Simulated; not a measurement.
The parent structure is Sb in the A7 type structure (space group R-3m, No. 166; a = 4.269 Å, c = 10.717 Å (hexagonal axes)).

Computed with Kohn–Sham DFT with the PBEsol-D3(BJ) functional, run with PAW and 420 eV plane waves, no SOC, earlier PAW set.

One change was made to it. Results:

```json
[
 {"quantity": "shortest interatomic distance", "base": "2.911 Å", "after": "2.928 Å"},
 {"quantity": "density", "base": "7.17 g/cm³", "after": "7.61 g/cm³"}
]
```

**Question.** Which change produced these results?
(A) pressure 7 GPa
(B) pressure −1 GPa
(C) pressure 3 GPa

**Answer.** C, pressure 3 GPa. For comparison, the shortest interatomic distance in the other runs: pressure 7 GPa gives 2.937 Å; pressure −1 GPa gives 2.916 Å.

At 7 GPa the relaxed structure is simple cubic (Pm-3m), no longer A7. Load acts through the strain it causes; cell and atoms are relaxed under it. Stability against distortions was not tested. Competing high-pressure phases were not computed. Along this pressure series the change from A7 to simple cubic falls between 3 GPa and 7 GPa.
